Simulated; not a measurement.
# Unnamed-code run on a (110) slab of W (cut from a parent of space group no. 229; 5 atoms in the cell): self-consistent single point

Level of theory: PBE (plane waves, PAW; the unnamed code).

This input was run:

Unnamed-code input:
```yaml
# W
crystal:
  lattice:
    - [2.722957, 0.000000, 0.000000]
    - [-3.630609, 2.567229, 0.000000]
    - [0.000000, 0.000000, 22.893184]
  atoms:
    - { symbol: W, position: [0.000000, 0.000000, 0.305768] }
    - { symbol: W, position: [1.000000, 0.500000, 0.402884] }
    - { symbol: W, position: [0.000000, 0.000000, 0.500000] }
    - { symbol: W, position: [1.000000, 0.500000, 0.597116] }
    - { symbol: W, position: [0.000000, 0.000000, 0.694232] }
basis:
  ecutwfc: 420.0 eV
kpoints:
  mp_grid: { grid: [10, 10, 1] }
hamiltonian:
  xc: pbe
  pseudopotentials: { kind: paw }
scf:
  occupations: { method: fermi_dirac, width: 0.1 eV }
output:
  forces: true
  eigenvalues: true
  stress: true
```

The program printed (abridged):

```
WARN dft: RAYON_NUM_THREADS=1 ignored (pool sized by the plan → 1); use --threads N
Pseudopotentials: kind: paw
Pseudopotential: W, paw, valence charge 14
Crystal: 5 atoms, lattice volume = 160.034 Å³
Basis set: ecut = 420 eV, 3175 PW (Γ), exchange–correlation on 40×60×320 points (8 copies of the dense FFT grid, shifted against one another)
Bands: 42, of which v1, the nominal top of the filled ones, is band 35 counted from 1 (34 counted from 0)
Symmetry: 8 space group operations
Space group: Cmmm (ITA 65), of the structure as read, at distance tolerance 5.4e-5 Å
k-points: 31 of 100
Initial density: superposition of atomic densities (neutral atoms: chi_scale 0, normalization atom), corrected by the library's trained network
Initial wavefunctions: pseudopotential atomic-orbital guess
Eigensolver: davidson
Functional: x = pbe(κ = 0.804, μ = 0.2195149727645171), c = pbe(β = 0.06672455060314922)
SCF iter   1: F=—  HF=-51921.253017 eV  |F-HF|=—  |Δ(HF+E_count)|=         —  Δρ=6.40e-3  dr2=6.92e-1  ethr=1.77e-3  ⟨swp⟩=7.5  Hψ=13114  notcnv=0  defer=18
all-band conjugate gradients solve this SCF's bands
automatic band count: the SCF goes on with 49 bands, as 42 were too few: the levels above may hold too much charge
preconditioner: auto → LDOS
SCF iter   2: F=—  HF=-51921.231252 eV  |F-HF|=—  |Δ(HF+E_count)|=   2.18e-2  Δρ=1.48e-3  dr2=5.53e-3  ethr=9.89e-4  ⟨swp⟩=1.5  Hψ=1810  notcnv=0  defer=29
SCF iter   3: F=—  HF=-51921.229465 eV  |F-HF|=—  |Δ(HF+E_count)|=   1.79e-3  Δρ=7.26e-4  dr2=1.95e-3  ethr=7.89e-6  ⟨swp⟩=3.7  Hψ=3091  notcnv=0  defer=29
SCF iter   4: F=—  HF=-51921.229238 eV  |F-HF|=—  |Δ(HF+E_count)|=   2.27e-4  Δρ=1.19e-4  dr2=4.18e-5  ethr=2.79e-6  ⟨swp⟩=2.1  Hψ=1904  notcnv=0  defer=29
SCF iter   5: F=—  HF=-51921.229331 eV  |F-HF|=—  |Δ(HF+E_count)|=   9.26e-5  Δρ=3.97e-5  dr2=4.43e-6  ethr=5.98e-8  ⟨swp⟩=3.1  Hψ=2517  notcnv=0  defer=29
SCF iter   6: F=—  HF=-51921.229332 eV  |F-HF|=—  |Δ(HF+E_count)|=   1.05e-6  Δρ=9.61e-6  dr2=3.26e-7  ethr=6.32e-9  ⟨swp⟩=2.7  Hψ=2600  notcnv=0  defer=29
SCF iter   7: F=-51921.229332 eV  HF=-51921.229332 eV  |F-HF|=2.90e-8  |Δ(HF+E_count)|=   1.44e-7  Δρ=2.60e-6  dr2=1.55e-8  ethr=1.43e-10  ⟨swp⟩=13.5  Hψ=7486  notcnv=0
SCF 1 converged in 7 iterations: F = -51921.229332 eV  dr2 = 1.55e-8
SCF converged after 7 iterations
Free energy (F): -51921.229332 eV
Harris-Foulkes:  -51921.229332 eV  (|F-HF|=2.90e-8)
Internal energy: -51921.091510 eV  (E = F + TS)
E sigma→0 (E₀):  -51921.160421 eV
Entropy (-TS):   -0.137822 eV (-27.564 meV/atom)
Fermi energy:    8.828965 eV
--- Per-component energies (eV) ---
  E_band       = -1367.216254
  E_kinetic    = 2246.653427
  E_local      = -68400.167361  (includes V_loc(G=0)·N_el)
  E_nonlocal   = 5.141015
  E_hartree    = 33298.129567
  E_xc         = -1331.779746
  E_vxc        = -1190.088353  (∫ρ·V_xc dr)
  E_paw        = -42812.717141  (= ΣΔE_a)
  E_vpaw       = -624.992060  (= ΣTr[D̂ρ^β])
  E_aug_tail   = -0.000288  (compensation charges beyond the density's cutoff)
  E_ewald      = 25073.649017
  E_smearing   = -0.137822  (= −TS)
  E_closure    = -0.000000  (closes the sum)
  Σ components = -51921.229332   (vs F -51921.229332, Δ=0.00e0)
--- Forces (eV/Å), atoms counted from 1 ---
  atom   1  W      0.00000000    -0.00000000     0.13034698
  atom   2  W     -0.00000000    -0.00000000    -0.69457921
  atom   3  W      0.00000000     0.00000000     0.00000000
  atom   4  W      0.00000000     0.00000000     0.69457921
  atom   5  W     -0.00000000     0.00000000    -0.13034698
  max |Σ_I F_I| component: 5.55e-17 eV/Å
--- Stress (GPa, compression-positive) ---
        0.494503      -0.738829       0.000000
       -0.738829      -0.027928       0.000000
        0.000000       0.000000       1.931333
  P = ⅓ Tr σ = 0.7993 GPa (7.993 kbar)
  The stress holds the Pulay correction. Without it, at fixed plane waves, as pw.x and ABINIT print it: P = 0.7632 GPa
--- Band table (eV; the first three rows and the last of 31) ---
  k-point 0: bands = ["-65.3580", "-65.3231", "-65.2476", "-65.0970", "-65.0965", "-30.1956", "-29.9241", "-29.5633", "-29.3442", "-29.2304", "-29.2271", "-29.0390", "-28.9979", "-28.9844", "-28.9840", "-28.9505", "-28.8288", "-28.8202", "-28.6560", [...]
  k-point 1: bands = ["-65.3483", "-65.3155", "-65.2425", "-65.0907", "-65.0903", "-30.1612", "-29.9154", "-29.5997", "-29.3797", "-29.2942", "-29.2323", "-29.0579", "-29.0457", "-29.0274", "-29.0258", "-28.9873", "-28.8771", "-28.8620", "-28.6998", [...]
  k-point 2: bands = ["-65.3223", "-65.2955", "-65.2300", "-65.0741", "-65.0739", "-30.0704", "-29.9174", "-29.7280", "-29.5380", "-29.4524", "-29.2800", "-29.2010", "-29.1988", "-29.1003", "-29.0785", "-29.0504", "-28.9781", "-28.9706", "-28.7435", [...]
  k-point 30: bands = ["-65.2153", "-65.1918", "-65.1300", "-64.9738", "-64.9737", "-30.2968", "-30.1823", "-30.0097", "-29.8542", "-29.8060", "-29.7762", "-29.7706", "-29.7191", "-29.6118", "-29.5078", "-29.3552", "-29.2938", "-29.2806", [...]
```

The run converged in 7 iterations.

The starting cell has typed, rounded lattice constants, without a prior relaxation at this level. The slab is cut from that crystal, and its faces are unrelaxed. Its lattice was rescaled by up to half a per cent. Spin-orbit coupling is off. Spin polarisation is off.
